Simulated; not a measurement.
NaI, response to strain

Base system: NaI in the rock salt structure (space group Fm-3m, No. 225; a = 6.528 Å).

Strains are applied to the cell and any free atomic positions relax.

Level of theory: PBE, PAW, cutoff 420 eV, no spin-orbit coupling.

Notes on the quantities. hole mass: degenerate bands, along [100].

```tsv
variant	pressure	shortest interatomic distance	electron mass	band gap	hole mass
base	0.01 GPa	326.4 pm	0.27 mₑ (at Γ)	3.58 eV	0.39, 1.7, 1.7 mₑ (at Γ)
isotropic strain −3.00 %	1.73 GPa	316.6 pm	0.26 mₑ (at Γ)	3.83 eV	0.36, 1.5, 1.5 mₑ (at Γ)
isotropic strain −2.50 %	1.38 GPa	318.2 pm	0.26 mₑ (at Γ)	3.78 eV	0.36, 1.5, 1.5 mₑ (at Γ)
isotropic strain −2.00 %	1.07 GPa	319.9 pm	0.26 mₑ (at Γ)	3.74 eV	0.37, 1.6, 1.6 mₑ (at Γ)
isotropic strain −1.50 %	0.77 GPa	321.5 pm	0.27 mₑ (at Γ)	3.70 eV	0.38, 1.6, 1.6 mₑ (at Γ)
isotropic strain −1.00 %	0.50 GPa	323.1 pm	0.27 mₑ (at Γ)	3.66 eV	0.38, 1.6, 1.6 mₑ (at Γ)
isotropic strain −0.50 %	0.24 GPa	324.8 pm	0.27 mₑ (at Γ)	3.62 eV	0.39, 1.7, 1.7 mₑ (at Γ)
isotropic strain +0.50 %	(withheld)	328.0 pm	0.27 mₑ (at Γ)	(withheld)	(withheld)
isotropic strain +2.00 %	-0.78 GPa	332.9 pm	0.28 mₑ (at Γ)	3.43 eV	0.42, 1.8, 1.8 mₑ (at Γ)
isotropic strain +2.50 %	-0.94 GPa	334.6 pm	0.28 mₑ (at Γ)	3.40 eV	0.43, 1.9, 1.9 mₑ (at Γ)
```

Question: Complete the table.

Answer: 
- isotropic strain +0.50 %, pressure: -0.21 GPa
- isotropic strain +0.50 %, band gap: 3.54 eV
- isotropic strain +0.50 %, hole mass: 0.40, 1.7, 1.7 mₑ (at Γ)

With I present, leaving out spin-orbit coupling can change the band edges. Effective masses come from finite differences of ±0.01 Å⁻¹. Whether these cells are dynamically stable was not tested.
